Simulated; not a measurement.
Response to strain in C

Take C in the diamond structure (space group Fd-3m, No. 227; a = 3.5716 Å) as the base. Axes: x, y, z lie along the cube axes.

Strains are applied to the cell and any free atomic positions relax; under biaxial strain the out-of-plane vector relaxes too.

Method: PBE (PAW, no SOC).

Notes on the quantities. energy relative to the base: free energy F.

| case | out-of-plane strain | electron mass | energy relative to the base |
|---|---|---|---|
| base | – | 1.7 mₑ along k, 0.29 mₑ across (off the special points) | 0 meV/atom |
| biaxial strain −3.00 %, plane normal [001], relaxed out of plane | (withheld) | 1.6 mₑ along k, 0.29 mₑ across (off the special points) | +39 meV/atom |
| biaxial strain −2.00 %, plane normal [001], relaxed out of plane | +0.48 % | 1.6 mₑ along k, 0.29 mₑ across (off the special points) | (withheld) |
| biaxial strain −1.00 %, plane normal [001], relaxed out of plane | +0.24 % | 1.6 mₑ along k, 0.29 mₑ across (off the special points) | +4.2 meV/atom |
| biaxial strain −0.50 %, plane normal [001], relaxed out of plane | (withheld) | 1.6 mₑ along k, 0.29 mₑ across (off the special points) | +1.0 meV/atom |
| biaxial strain +0.50 %, plane normal [001], relaxed out of plane | (withheld) | 1.7 mₑ along k, 0.29 mₑ across (off the special points) | +1.0 meV/atom |
| biaxial strain +1.00 %, plane normal [001], relaxed out of plane | -0.23 % | 1.5 mₑ along k, 0.29 mₑ across (off the special points) | +4.0 meV/atom |
| biaxial strain +2.00 %, plane normal [001], relaxed out of plane | -0.46 % | 1.5 mₑ along k, 0.29 mₑ across (off the special points) | +16 meV/atom |
| biaxial strain +2.50 %, plane normal [001], relaxed out of plane | -0.58 % | 1.5 mₑ along k, 0.29 mₑ across (off the special points) | +24 meV/atom |
| biaxial strain +3.00 %, plane normal [001], relaxed out of plane | -0.69 % | 1.5 mₑ along k, 0.29 mₑ across (off the special points) | +35 meV/atom |

Problem. Fill in the withheld entries from the trend.

Solution. 
- biaxial strain −3.00 %, plane normal [001], relaxed out of plane, out-of-plane strain: +0.73 %
- biaxial strain −2.00 %, plane normal [001], relaxed out of plane, energy relative to the base: +17 meV/atom
- biaxial strain −0.50 %, plane normal [001], relaxed out of plane, out-of-plane strain: +0.12 %
- biaxial strain +0.50 %, plane normal [001], relaxed out of plane, out-of-plane strain: -0.12 %

The levels and masses belong to the bands next to the band gap. Masses are band curvatures over ±0.01 Å⁻¹ around the edge. Along k means along the line from Γ to the band edge. Whether these cells are dynamically stable was not tested. k-point labels follow each cell's own Brillouin zone.
